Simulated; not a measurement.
Consider the energy of the reaction as written. Reaction: 6 S (Fddd) + 3 Mo (bcc) → cell A. Negative: the products are lower in energy.

Cell A: a sheet of composition Mo3S6, 9 atoms, hexagonal cell of 5.61 Å (27.2 Å²), symmetry P31m within 0.02 Å, 3.3 Å thick under 16 Å of vacuum, in-plane vectors relaxed; planes from bottom to top: S3 | Mo3 | S3, its two faces unlike (dipole correction applied); a model cell of MoS2 in a distorted 1T-type form (Mo in octahedral sites and drawn together in threes), not the more stable trigonal-prismatic (1H) monolayer; spin state with PBE: run without spin, k-point mesh 6×6×1.
```
CELL_PARAMETERS angstrom
      5.60746     0.00000     0.00000
     -2.80373     4.85621     0.00000
      0.00000     0.00000    18.99332
ATOMIC_POSITIONS crystal
  Mo 0.00000 0.95736 0.49815
  S  0.33333 0.33333 0.57437
  S  0.34039 0.00705 0.41677
  Mo 0.29069 0.66667 0.49815
  S  0.66667 0.00000 0.57437
  S  0.65961 0.66667 0.41677
  Mo 0.70931 0.37598 0.49815
  S  0.00000 0.66667 0.58810
  S  0.00000 0.32628 0.41677
```

Reference: S (Fddd), 32 atoms in the cell, k-point mesh 4×4×4 on the run's own vectors. Conventional cell: a = 10.321 Å, b = 12.692 Å, c = 24.375 Å, α = β = γ = 90.00°.

Reference: Mo (bcc, Im-3m), 1 atom in the cell; spin state with PBE: run without spin, k-point mesh 26×26×26 on the run's own vectors. Conventional cell: a = b = c = 3.131 Å, α = β = γ = 90.00°.

Computed with an electronic-structure code (plane waves, PAW), the program's default PAW set, cutoff 500 eV. The structures are at rest with PBE+D3(BJ); other levels are single points on them. Neutral cells; Fermi-Dirac smearing of at most 0.10 eV in the solids, energies taken to zero width. The lattices are those relaxed with PBE+D3(BJ), so at other levels the solids can be strained. Larger cells are relaxed from a start prepared with the learned potential CHGNet, on a coarser mesh till forces fall under 0.03 eV/Å, which some starts already meet. A dispersion term (D3(BJ), or D4 for r2SCAN) was computed beside these levels and is taken off wherever the name lacks it. No zero-point or thermal terms. The structures are the rest points that the relaxations reached, not proven lowest. No Hubbard U is applied. Cell A has symmetry P31m within 0.02 Å and got no random move, so less symmetric positions, which may lie lower, weren't tried.

Q: What value does r2SCAN give?

A: -6.82 eV, for 6 S (Fddd) + 3 Mo (bcc) → cell A.

Q: What do the other levels give, and how wide is the spread?

A: 
```
Functional  value (eV)  less r2SCAN
----------  ----------  -----------
r2SCAN+D4        -6.51         0.31
```

The levels shown span 0.31 eV, from r2SCAN (-6.82) to r2SCAN+D4 (-6.51). Both use the same structures, so this is the D4 term alone, not a spread between functionals.

The program is a code for electronic structure.
